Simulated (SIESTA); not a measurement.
Input and output of a self-consistent single point for YSi₂ (P1, 6 atoms in the cell) (SIESTA).

Level of theory: SIESTA with LDA PW92, numerical atomic orbitals TZDP, PseudoDojo LDA standard norm-conserving potentials (rewritten from UPF to PSML).

The change in words: lattice scaled by 0.98; PAO.BasisSize: DZP → TZDP. Reference geometry:
```
YSi2
1.0
    2.79853    -2.79733     0.00000
    2.79853     2.79733     0.00000
   -2.69519     0.00000     7.29223
Y Si
2 4
Cartesian
  0.77714  -0.70235   5.51917
  2.12474   0.70235   1.82306
  0.75806   2.09358   4.26690
  2.14382  -2.09358   3.02533
  0.79622   2.09358   6.67144
  2.10566  -2.09358   0.62079
```

Reference input (self-consistent single point, DFT, LDA PW92, numerical atomic orbitals DZP, PseudoDojo LDA standard norm-conserving potentials (rewritten from UPF to PSML)): XC.functional = LDA; XC.authors = PW92; potentials = PseudoDojo LDA standard; PAO.BasisSize = DZP; PAO.EnergyShift = 0.01 Ry; MeshCutoff = 350 Ry; kgrid.MonkhorstPack = 3 3 2; OccupationFunction = MP; OccupationMPOrder = 0; ElectronicTemperature = 1160.45 K; MaxSCFIterations = 150; SCF.Mixer.Method = Broyden. This run's input differs from it in these lines:

```diff
@@ -12,5 +12,5 @@
 %block LatticeVectors
-     2.798534000   -2.797333000    0.000000000
-     2.798534000    2.797333000    0.000000000
-    -2.695191000    0.000000000    7.292226000
+     2.742563000   -2.741386000    0.000000000
+     2.742563000    2.741386000    0.000000000
+    -2.641287000    0.000000000    7.146381000
 %endblock LatticeVectors
@@ -28,3 +28,3 @@
 XC.authors                   PW92
-PAO.BasisSize                DZP
+PAO.BasisSize                TZDP
 PAO.EnergyShift              0.01 Ry
```

Output (repeated stretches shortened):

```
reinit: Reading from file input.fdf

reinit: System Name: YSi2
reinit: System Label: YSi2
[...]
POLgen: Polarization orbital for state 3p
Split-norm parameter is too small, (degenerate 2nd zeta):   0.150000
stopping program

Stopping Program from Node:    0
Stopping Program from Node:    0
```

The program stopped before any SCF iteration, while it generated the basis. TZDP asks for a second polarization orbital on Si, and at a split norm of 0.15 SIESTA found it degenerate with the first. The basis is made for the free atom, so the lattice scaling plays no part in this.

The starting cell comes from a database of computed structures (which also holds hypothetical and non-ambient phases and stackings), without a prior relaxation at this level. Its lattice was rescaled by up to half a per cent. One atom was moved a little off its site on purpose. For this run, on top of that: lattice scaled by 0.98.
